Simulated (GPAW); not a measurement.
Worked example: relaxation of the atoms of rock-salt KCl (2 atoms in the cell; I4mm once one atom is displaced) in GPAW.

Method: PBE, GPAW PAW datasets PBE (gpaw-data 1.0.1) (plane waves; GPAW).

The change in words: one atom moved by 0.15 angstrom; optimizer: default → LBFGS; fmax: default → 0.02 eV/Å. Reference geometry:
```
KCl
1.0
    0.00000     3.13557     3.13557
    3.13557     0.00000     3.13557
    3.13557     3.13557     0.00000
K Cl
1 1
Direct
  0.00000   0.00000   0.00000
  0.50000   0.50000   0.50000
```

Reference input (self-consistent single point, DFT PBE, plane waves, GPAW PAW datasets PBE (gpaw-data 1.0.1)): mode = pw; ecut = 550 eV; xc = PBE; kpts = 6 6 6; mesh shift (steps) = 0 0 0; occupations.name = fermi-dirac; occupations.width = 0.02 eV; nbands = -6; convergence.density = 1e-05 e/electron; convergence.bands = -4; symmetry.symmorphic = false; symmetry.tolerance = 0.0005. This run's input differs from it in these lines:

```diff
@@ -1,2 +1,3 @@
 from ase import Atoms
+from ase.optimize import LBFGS
 from ase.units import GPa
@@ -8,3 +9,3 @@
                     [3.135565, 3.135565, 0.000000]],
-              scaled_positions=[[0.000000, 0.000000, 0.000000],
+              scaled_positions=[[0.023919, 0.023919, -0.023919],
                                 [0.500000, 0.500000, 0.500000]],
@@ -23,2 +24,8 @@
 
+opt = LBFGS(atoms, logfile='-')
+converged = opt.run(fmax=0.02, steps=40)
+print('Relaxation converged:', converged)
+print('Cell:', atoms.cell.cellpar().round(4))
+print(atoms.get_scaled_positions().round(5))
+
 energy = atoms.get_potential_energy()
```

The program printed (abridged):

```
     iter     time        total  log10-change:
                         energy   eigst   dens
iter:   1 --:--:--    -7.125649   +1.36
iter:   2 --:--:--    -7.090659   +0.39  -1.30
iter:   3 --:--:--    -6.930669   -0.41  -1.33
iter:   4 --:--:--    -6.932579   -1.10  -1.57
iter:   5 --:--:--    -6.958024   -1.42  -1.58
iter:   6 --:--:--    -6.945829   -1.89  -2.01
iter:   7 --:--:--    -6.945706   -2.60  -2.57
iter:   8 --:--:--    -6.945829c  -3.11  -2.64
iter:   9 --:--:--    -6.945829c  -3.68  -3.19
iter:  10 --:--:--    -6.945868c  -4.12  -3.17
iter:  11 --:--:--    -6.945865c  -4.54  -3.24
   [... lines left out ...]
iter:  18 --:--:--    -6.945833c  -6.64  -3.84
iter:  19 --:--:--    -6.945833c  -7.28  -3.98
iter:  20 --:--:--    -6.945834c  -6.94  -3.98
iter:  21 --:--:--    -6.945834c  -7.46c -4.09
iter:  22 --:--:--    -6.945834c  -7.51c -4.11
iter:  23 --:--:--    -6.945834c  -8.21c -4.18
iter:  24 --:--:--    -6.945835c  -7.43c -4.24
iter:  25 --:--:--    -6.945835c  -7.95c -4.55
   [... 3 lines left out ...]
iter:  29 --:--:--    -6.945835c  -8.98c -4.85
iter:  30 --:--:--    -6.945835c  -9.68c -4.87
iter:  31 --:--:--    -6.945835c  -9.19c -4.91
iter:  32 --:--:--    -6.945835c  -8.54c -4.99
iter:  33 --:--:--    -6.945835c  -9.65c -5.13c
Converged after 33 iterations.

Dipole moment: (0.000000, -0.000000, -3.489631) |e|*Ang

Energy contributions relative to reference atoms: (reference = -28937.202614)

Kinetic:         +4.361110
Potential:       -3.543510
External:        +0.000000
XC:              -7.126157
Entropy (-ST):   -0.000000
Local:           -0.637278
SIC:             +0.000000
--------------------------
Free energy:     -6.945835
Extrapolated:    -6.945835

Showing only first 2 kpts
 Kpt  Band  Eigenvalues  Occupancy
  0     6     -0.28078    2.00000
  0     7     -0.27951    2.00000
  0     8      4.95453    0.00000
  0     9      8.10895    0.00000

  1     6     -0.35260    2.00000
  1     7     -0.34536    2.00000
  1     8      5.73172    0.00000
  1     9      7.46739    0.00000

Fermi level: 1.67538

Gap: 5.234 eV
Transition (v -> c):
   [... lines left out ...]
Atomic positions and initial magnetic moments
Free energy:     -6.947242
Fermi level: 1.67538
Gap: 5.234 eV
Atomic positions and initial magnetic moments
Free energy:     -6.961407
Fermi level: 1.67538
Gap: 5.229 eV
Atomic positions and initial magnetic moments
Free energy:     -6.962063
   [... lines left out ...]

LBFGS:    3 --:--:--       -6.962063        0.002929
Relaxation converged: True
Cell: [ 4.4344  4.4344  4.4344 60.     60.     60.    ]
[[0.01204 0.01204 0.98796]
 [0.51179 0.51179 0.48821]]
Energy (eV): -6.962063
Stress tensor:
    -0.005240     0.000000     0.000000
     0.000000    -0.005240     0.000000
     0.000000     0.000000    -0.005240
Stress (GPa, Voigt): [-0.8395 -0.8395 -0.8396  0.      0.      0.    ]
```

The run converged. GPAW prints stress with tension positive. 

Summary of the result:
- Free energy E − TS (from the program's reference atoms): -6.9621 eV
- Top of the valence band (on the code's own zero): -0.27 eV
- Gap on the k-point mesh: 5.23 eV
- Pressure: 0.84 GPa
- Largest force (vector length): 0.003 eV/Å
- Relaxation steps: 3

The starting cell has typed, rounded lattice constants, without a prior relaxation at this level. Its lattice was rescaled by up to half a per cent. For this run, on top of that: one atom moved by 0.15 angstrom. The cell was held fixed. The atoms return almost exactly to the rock-salt arrangement, with both shifted together along z.

Cost on one core of a shared machine: roughly 60 s.
